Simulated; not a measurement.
Consider Cu in the fcc (Cu type) structure (space group Fm-3m, No. 225; a = 3.5634 Å; relaxed with 0.1 eV smearing). Axes: x, y, z lie along the cube axes.

Method: PBEsol (PAW; 420 eV plane waves; spin-orbit coupling left out), earlier PAW set.

A first run, uniaxial strain ε_xx = −1.50 %, gives secant values C11 ≈ 220 GPa and C12 ≈ 160 GPa from its stress. A second run applies biaxial strain −1.00 %, plane normal [001], relaxed out of plane.

Problem. What does linear elasticity predict for −ε⊥/ε∥ in the second run, and what does the run give?

Solution. Linear elasticity: 2 C12/C11 = 1.45. The run gives 1.38; the difference comes from the rounding of C11 and C12 to two figures, nonlinear terms at these strains and numerical noise.

Whether these cells are dynamically stable was not tested. The final runs are not spin-polarised.
